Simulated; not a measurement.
The slab is beta-cristobalite SiO2(100) with geminal silanols, 2x2 cell, lowest Si atoms H-capped and held; cell 10.3 x 10.3 Å; in-plane lattice constant set by hand; about 5 Å thick over the host's atoms, 20 atoms held. Method: PBE-D3(BJ) (plane waves to 420 eV, PAW). k mesh 1 x 1 x 1. The slab states were run without spin polarisation. No Hubbard U. A thicker slab, a larger cell or a denser mesh can move such energies by a tenth of an eV or more. All energies are electronic energies at 0 K, without vibrations. Each state was relaxed from one prepared geometry.

End state of this step: H2O attacks the fragment of TDMAT (once exchanged) and HNMe2 forms. Atoms near the product:

```
atom     x (Å)   y (Å)   z (Å)
------  ------  ------  ------
Si(0)    0.231  10.684   5.696
Si(1)    0.112   5.538   5.764
O(12)   -0.302   9.476   4.747
O(15)    0.531   6.908   4.947
O(36)    1.666  10.223   6.378
H(37)    1.755   9.270   6.534
O(38)   -0.913  10.995   6.847
H(39)   -0.934  10.364   7.585
O(40)    1.430   5.073   6.624
O(42)   -1.071   5.836   6.824
H(43)   -2.007   5.564   6.645
H(45)    3.304  10.812   6.652
H(49)   -3.951   4.871   7.554
Ti(a0)   4.080   5.766   8.667
N(a1)    5.512   4.521   9.105
C(a2)    5.195   3.108   8.875
H(a3)    4.393   2.992   8.133
H(a4)    6.072   2.563   8.484
H(a5)    4.870   2.609   9.803
C(a6)    6.577   4.696  10.083
H(a7)    6.782   5.761  10.238
H(a8)    6.304   4.249  11.056
H(a9)    7.511   4.212   9.747
N(a10)   0.481   7.486  10.024
C(a11)   0.763   8.394   8.929
H(a12)   1.845   8.418   8.737
H(a13)   0.241   8.122   7.983
H(a14)   0.464   9.419   9.206
C(a15)  -0.948   7.280  10.220
H(a16)  -1.107   6.527  11.002
H(a17)  -1.411   8.219  10.562
H(a18)  -1.475   6.952   9.302
N(a28)   4.536   7.384   9.505
C(a29)   3.937   7.987  10.682
H(a30)   4.671   8.049  11.505
H(a31)   3.593   9.014  10.465
H(a32)   3.069   7.410  11.022
C(a33)   5.618   8.173   8.931
H(a34)   5.265   9.166   8.612
H(a35)   6.431   8.315   9.666
H(a36)   6.053   7.679   8.051
O(b0)    2.446   5.160   9.191
H(b1)    0.944   6.592   9.846
H(b2)    1.836   4.941   8.446
```

Q: What energy does it take to move HNMe2 into the gas, one a cell, with the surface relaxed behind it, and what are its closest contacts before it leaves?

A: 0.47 eV. Its closest contacts to the rest of the cell: H(b1)...O(b0) 2.18 Å, H(a14)...H(39) 2.34 Å, H(b1)...H(b2) 2.34 Å.

Here TDMAT is Ti(NMe2)4; HNMe2 is dimethylamine. The cristobalite slab is an idealised model of a hydroxylated silica surface, not a relaxed bulk phase.
